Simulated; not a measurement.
## A computed series for KI: response to strain

The parent structure is KI in the rock salt structure (space group Fm-3m, No. 225; a = 7.182 Å). Axes: x, y, z lie along the cube axes.

Strains are applied to the cell and any free atomic positions relax; under biaxial strain the out-of-plane vector relaxes too.

Level of theory: DFT with PBE, PAW potentials and a 420 eV plane-wave cutoff, spin-orbit coupling left out.

```tsv
case	band gap	out-of-plane strain
base	3.86 eV	–
biaxial strain −2.50 %, plane normal [111], relaxed out of plane	3.85 eV	+2.54 %
biaxial strain −2.08 %, plane normal [111], relaxed out of plane	3.86 eV	+2.12 %
biaxial strain −1.67 %, plane normal [111], relaxed out of plane	3.86 eV	+1.71 %
biaxial strain −1.25 %, plane normal [111], relaxed out of plane	3.86 eV	___
biaxial strain −0.42 %, plane normal [111], relaxed out of plane	3.86 eV	___
biaxial strain +0.42 %, plane normal [111], relaxed out of plane	3.83 eV	___
biaxial strain +0.83 %, plane normal [111], relaxed out of plane	3.81 eV	-0.87 %
biaxial strain +1.67 %, plane normal [111], relaxed out of plane	3.76 eV	-1.76 %
biaxial strain +2.08 %, plane normal [111], relaxed out of plane	___	-2.20 %
```

Q: What belongs in the blanks?

A: 
- biaxial strain −1.25 %, plane normal [111], relaxed out of plane, out-of-plane strain: +1.28 %
- biaxial strain −0.42 %, plane normal [111], relaxed out of plane, out-of-plane strain: +0.43 %
- biaxial strain +0.42 %, plane normal [111], relaxed out of plane, out-of-plane strain: -0.44 %
- biaxial strain +2.08 %, plane normal [111], relaxed out of plane, band gap: 3.74 eV

With I present, leaving out spin-orbit coupling can change the band edges. Stability against distortions was not tested.
